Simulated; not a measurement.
A geometry from early in the relaxation of the (110) surface of germanium, B on one of 2 atoms under the surface, Cl on every dangling bond (bottom of the slab: built like the top, H on every dangling bond, free).

```xyz
18
Lattice="4.0729 0.0000 0.0000 0.0000 5.7600 0.0000 0.0000 0.0000 32.0000" Properties=species:S:1:pos:R:3 pbc="T T T"
Ge     0.0000    -0.0148     9.5207
Ge     2.0365     4.3337     9.5195
Ge     2.0365     2.8852    11.5407
Ge     0.0000     1.4358    11.5420
Ge     0.0000     0.0034    13.5846
Ge     2.0365     4.3127    13.5829
Ge     2.0365     2.8800    15.6244
Ge     0.0000     1.4400    15.6244
Ge     0.0000    -0.0022    17.7119
Ge     2.0365     4.2211    17.8013
B      2.0365     2.8842    19.7042
Ge     0.0000     1.6347    19.7043
Ge     0.0000    -0.0091    21.6884
Ge     2.0365     4.2280    21.6040
H      0.0000     0.8951     8.2474
H      2.0365     3.4252     8.2455
Cl     0.0000     0.8449    23.7082
Cl     2.0365     3.4707    23.6767
```

Slab: 18 atoms, 15.5 Å thick at the start with caps and adatoms; k 7x5x1, smearing 0.025 eV, dipole-corrected; one frame; held to the start's symmetry, so lower structures may exist; spin-polarised, no spin-orbit, no U.

Q: Which of the free atoms feel forces over three tenths of the largest in PBE, and what are they? Held atoms (counted from 1): 7, 8.

A: 

```csv
atom,Fx (eV/Å),Fy,Fz
Ge10,0.00,-0.57,0.90
Ge14,0.00,-0.72,-0.74
Ge12,0.00,0.92,0.06
Cl17,0.00,-0.36,-0.43
Cl18,0.00,0.20,-0.51
Ge13,0.00,0.37,-0.01
```
